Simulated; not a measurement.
# Response to strain in TiSi2

The reference is TiSi2 (space group Fddd, No. 70; a = 4.806 Å, b = 8.265 Å, c = 8.565 Å). Axes: x, y, z lie along a, b, c of the conventional cell.

Strains are applied to the cell and any free atomic positions relax; under biaxial strain the out-of-plane vector relaxes too.

Computed with plane-wave PAW DFT at the PBE level (unnamed code 420 eV), without spin-orbit coupling.

Candidates:
(a) strain tensor (xx, yy, zz, yz, xz, xy) = (−0.51, +1.13, −0.09, +0.75, +2.19, −1.65) %
(b) uniaxial strain ε_xx = +1.75 %
(c) isotropic strain −5.34 %
(d) biaxial strain −0.48 %, plane normal [001], relaxed out of plane

Notes on the quantities. energy relative to the base: free energy F.

Problem. Order them by energy relative to the base, highest first.

Solution. (c) isotropic strain −5.34 % (+195 meV/atom), (a) strain tensor (xx, yy, zz, yz, xz, xy) = (−0.51, +1.13, −0.09, +0.75, +2.19, −1.65) % (+17 meV/atom), (b) uniaxial strain ε_xx = +1.75 % (+4.0 meV/atom), (d) biaxial strain −0.48 %, plane normal [001], relaxed out of plane (+0.7 meV/atom)

Without a gap, meshes like the base's 13×13×13 leave anisotropic stresses uncertain by several tenths of a GPa, and small strain energies with them. Whether these cells are dynamically stable was not tested. The final runs are not spin-polarised.
